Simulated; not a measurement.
Given:

```
CELL_PARAMETERS angstrom
      5.31457     0.00000     0.00000
      0.00000     5.31457     0.00000
      0.00000     0.00000     3.93472
ATOMIC_POSITIONS crystal
  W  0.50000 0.00000 0.93523
  W  0.00000 0.50000 0.06477
  O  0.50000 0.00000 0.48958
  O  0.00000 0.50000 0.51042
  O  0.25000 0.25000 0.00000
  O  0.25000 0.75000 0.00000
  O  0.75000 0.75000 0.00000
  O  0.75000 0.25000 0.00000
```

These are PBEsol with spin-orbit coupling, rigid bands (plane waves, PAW) values and carry that method's errors. Condition of this run: spin-orbit coupling switched on. How the cell was made: cell and atoms relaxed with PBEsol.

Task: Predict the electron conductivity mass (n e² τ/σ) at 300 K in the limit of low doping (10¹⁸ electrons per cm³ or fewer), by direction if it differs.

Result: 0.172 (x), 0.172 (y), 26 (z) mₑ.

Task: And the band gap?

Result: 0.53 eV at this level; semilocal functionals usually fall short of the measured gap.

Rigid bands, one relaxation time for all states, no polarons.

WO3 (P4/nmm) is not the form stable at room temperature and pressure; it is a metastable, high-pressure, high- or low-temperature or hypothetical form.
